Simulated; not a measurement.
## Cu$_{2}$SiSe$_{3}$ (space group Cc, No. 9; a cell from a computed database, its experimental status unchecked)

Space group Cc (No. 9); a = 6.744 Å, b = 11.833 Å, c = 6.769 Å, α = γ = 90.00°, β = 108.58°

```tsv
atom	site	symmetry	x	y	z
Si	4a	1	0.0292	0.0849	0.0238
Cu	4a	1	0.0133	0.2451	0.5026
Cu	4a	1	0.0010	0.4138	0.0001
Se	4a	1	0.3871	0.0852	0.1235
Se	4a	1	0.3915	0.7425	0.1276
Se	4a	1	0.3900	0.4210	0.1438
```
(The calculation used a cell of 12 atoms; values per cell refer to that cell.)

Calculations: Kohn–Sham DFT with the PBE functional, run with PAW and 420 eV plane waves, no spin-orbit coupling. Γ-centred 5×5×4 mesh, Fermi–Dirac width 0.05 eV.

```yaml
volume_per_atom: 21.34 Å³
density: 5.09 g/cm³
band_gap: "0.21 eV (uncertain: the edges found on the path are not clean extrema)"
total_energy: -5049.181 eV/atom (σ→0; compares only within this code and set-up)
```

Stability against distortions was not tested. The final runs are not spin-polarised. A zero or small gap of Cu2SiSe3 can be the functional's error rather than a property of the material.
